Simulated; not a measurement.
# MoN, response to strain

The parent structure is MoN in the rock salt structure (space group Fm-3m, No. 225; a = 4.337 Å; a model cell, its experimental status unchecked; relaxed with 0.1 eV smearing). Axes: x, y, z lie along the cube axes.

Strains are applied to the cell and any free atomic positions relax; under biaxial strain the out-of-plane vector relaxes too.

The values are results of Kohn–Sham DFT with the PBE functional, run with PAW and 420 eV plane waves, no spin-orbit coupling, not measurements.

Notes on the quantities. energy relative to the base: free energy F.

| change | shortest interatomic distance | energy relative to the base |
|---|---|---|
| base | 2.169 Å | 0 meV/atom |
| biaxial strain −1.26 %, plane normal [001], relaxed out of plane | 2.141 Å | +6.6 meV/atom |
| biaxial strain +1.88 %, plane normal [001], relaxed out of plane | 2.142 Å | +13 meV/atom |
| biaxial strain +0.58 %, plane normal [111], relaxed out of plane | 2.167 Å | -0.6 meV/atom |
| uniaxial strain ε_xx = −5.95 % | 2.039 Å | +85 meV/atom |
| uniaxial strain ε_yy = +1.41 % | 2.169 Å | +3.3 meV/atom |
| uniaxial strain ε_zz = +3.89 % | 2.169 Å | +22 meV/atom |

Whether these cells are dynamically stable was not tested. All final runs are without spin polarisation. An odd electron count without spin: MoN. Under biaxial strain +0.58 %, plane normal [111], relaxed out of plane the cell ends below the base's energy or with stress of the wrong sign: the atoms slid into a distortion or the cell is elastically unstable, so the base is not a stable minimum at this level.
